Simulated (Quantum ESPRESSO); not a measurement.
## A self-consistent single point of Li3N (P6/mmm, 4 atoms in the cell) with Quantum ESPRESSO

Level of theory: PBE, GBRV 1.5 ultrasoft (PBE) pseudopotentials (plane waves; Quantum ESPRESSO 7.5).

This input was run:

```fortran
&CONTROL
   calculation = 'scf'
   prefix = 'Li3N'
   outdir = './out'
   pseudo_dir = './'
   tprnfor = .true.
   tstress = .true.
/
&SYSTEM
   ibrav = 0
   celldm(1) = 6.8480048812
   nat = 4
   ntyp = 2
   ecutwfc = 40
   ecutrho = 200
   occupations = 'smearing'
   smearing = 'gaussian'
   degauss = 0.00147
/
&ELECTRONS
   conv_thr = 1.0d-10
   mixing_beta = 0.4
/
ATOMIC_SPECIES
Li     6.9400  li_pbe_v1.4.uspp.F.UPF
N     14.0070  n_pbe_v1.2.uspp.F.UPF
CELL_PARAMETERS {alat}
   1.0000000000     0.0000000000     0.0000000000
  -0.5000000000     0.8660254038     0.0000000000
   0.0000000000     0.0000000000     1.0678471013
ATOMIC_POSITIONS {alat}
Li    0.0000000000    0.0000000000    0.5339235506
Li    0.0000000000    0.5773502692    0.0000000000
Li    0.5000000000    0.2886751346    0.0000000000
N     0.0000000000    0.0000000000    0.0000000000
K_POINTS {automatic}
9 9 7  0 0 0
```

Output (repeated stretches shortened):

```
     Message from routine setup:
     using ibrav=0 with symmetry is DISCOURAGED, use correct ibrav instead
     G-vector sticks info
     --------------------
     sticks:   dense  smooth     PW     G-vecs:    dense   smooth      PW
     Sum         649     511    163                14265    10115    1739

     bravais-lattice index     =            0
     lattice parameter (alat)  =       6.8480  a.u.
     unit-cell volume          =     296.9832 (a.u.)^3
     number of atoms/cell      =            4
     number of atomic types    =            2
     number of electrons       =        14.00
     number of Kohn-Sham states=           11
     kinetic-energy cutoff     =      40.0000  Ry
     charge density cutoff     =     200.0000  Ry
     scf convergence threshold =      1.0E-10
     mixing beta               =       0.4000
     number of iterations used =            8  plain     mixing
     Exchange-correlation= SLA  PW   PBE  PBE
                           (   1   4   3   4   0   0   0)

     crystal axes: (cart. coord. in units of alat)
               a(1) = (   1.000000   0.000000   0.000000 )
               a(2) = (  -0.500000   0.866025   0.000000 )
               a(3) = (   0.000000   0.000000   1.067847 )

     reciprocal axes: (cart. coord. in units 2 pi/alat)
               b(1) = (  1.000000  0.577350 -0.000000 )
               b(2) = (  0.000000  1.154701  0.000000 )
               b(3) = (  0.000000 -0.000000  0.936464 )

     ./li_pbe_v1.4.uspp.F.UPF
     Pseudo is Ultrasoft, Zval =  3.0
     Using radial grid of  751 points,  5 beta functions with:
     Q(r) pseudized with 10 coefficients,  rinner =    1.150   1.150   1.150

     ./n_pbe_v1.2.uspp.F.UPF
     Pseudo is Ultrasoft + core correction, Zval =  5.0
     Using radial grid of  729 points,  4 beta functions with:
     Q(r) pseudized with  8 coefficients,  rinner =    0.900   0.900   0.900

     atomic species   valence    mass     pseudopotential
     Li                3.00     6.94000     Li( 1.00)
     N                 5.00    14.00700     N ( 1.00)

     24 Sym. Ops., with inversion, found

   Cartesian axes

     site n.     atom                  positions (alat units)
         1        Li     tau(   1) = (   0.0000000   0.0000000   0.5339236  )
         2        Li     tau(   2) = (   0.0000000   0.5773503   0.0000000  )
         3        Li     tau(   3) = (   0.5000000   0.2886751   0.0000000  )
         4        N      tau(   4) = (   0.0000000   0.0000000   0.0000000  )

     number of k points=    48  Gaussian smearing, width (Ry)=  0.0015
                       cart. coord. in units 2pi/alat
        k(    1) = (   0.0000000   0.0000000   0.0000000), wk =   0.0035273
        k(    2) = (   0.0000000   0.0000000   0.1337805), wk =   0.0070547
        k(    3) = (   0.0000000   0.0000000   0.2675610), wk =   0.0070547
   [... 45 lines left out ...]

     Dense  grid:    14265 G-vectors     FFT dimensions: (  32,  32,  36)

     Smooth grid:    10115 G-vectors     FFT dimensions: (  27,  27,  30)

     Initial potential from superposition of free atoms

     starting charge      12.6478, renormalised to      14.0000

     Self-consistent Calculation

     iteration #  1     ecut=    40.00 Ry     beta= 0.40
     Davidson diagonalization with overlap
     ethr =  1.00E-02,  avg # of iterations =  2.4

     total energy              =     -63.64533894 Ry
     estimated scf accuracy    <       0.31323143 Ry

     iteration #  2     ecut=    40.00 Ry     beta= 0.40
     Davidson diagonalization with overlap
     ethr =  2.24E-03,  avg # of iterations =  2.0

     total energy              =     -63.67464350 Ry
     estimated scf accuracy    <       0.10758251 Ry

     iteration #  3     ecut=    40.00 Ry     beta= 0.40
     Davidson diagonalization with overlap
     ethr =  7.68E-04,  avg # of iterations =  1.0

     total energy              =     -63.66793760 Ry
     estimated scf accuracy    <       0.02833969 Ry

   [... 9 blocks of this kind left out ...]

     iteration # 13     ecut=    40.00 Ry     beta= 0.40
     Davidson diagonalization with overlap
     ethr =  2.01E-12,  avg # of iterations =  3.7

     total energy              =     -63.67105669 Ry
     estimated scf accuracy    <          1.4E-10 Ry

     iteration # 14     ecut=    40.00 Ry     beta= 0.40
     Davidson diagonalization with overlap
     ethr =  1.03E-12,  avg # of iterations =  2.0

     End of self-consistent calculation

          k = 0.0000 0.0000 0.0000 (  1251 PWs)   bands (ev):

   -42.1712 -41.8170 -41.7254  -9.1427   0.7466   2.1168   2.1168   3.3911
     9.6825   9.6825  10.6352

          k = 0.0000 0.0000 0.1338 (  1251 PWs)   bands (ev):

   -42.1706 -41.8169 -41.7258  -9.1535   0.4245   2.1533   2.1533   3.9578
     9.8051   9.8051  10.3915

   [... 46 blocks of this kind left out ...]

     the Fermi energy is     2.7753 ev

!    total energy              =     -63.67105669 Ry
     estimated scf accuracy    <          2.3E-11 Ry
     smearing contrib. (-TS)   =      -0.00000000 Ry
     internal energy E=F+TS    =     -63.67105669 Ry

     The total energy is F=E-TS. E is the sum of the following terms:
     one-electron contribution =     -35.04490806 Ry
     hartree contribution      =      17.87956983 Ry
     xc contribution           =     -15.76931551 Ry
     ewald contribution        =     -30.73640295 Ry

     convergence has been achieved in  14 iterations

     Forces acting on atoms (cartesian axes, Ry/au):

     atom    1 type  1   force =     0.00000000    0.00000000    0.00000000
   [... zero for the other atoms too ...]

     Total force =     0.000000     Total SCF correction =     0.000000

          total   stress  (Ry/bohr**3)                   (kbar)     P=        2.87
   0.00003168  -0.00000000  -0.00000000            4.66       -0.00       -0.00
  -0.00000000   0.00003168   0.00000000           -0.00        4.66        0.00
   0.00000000  -0.00000000  -0.00000477            0.00       -0.00       -0.70

   JOB DONE.
```

The run converged in 14 iterations.

The starting cell comes from a database of computed structures (which also holds hypothetical and non-ambient phases and stackings), without a prior relaxation at this level. Its lattice was rescaled by a random factor within 2.5 % of one.
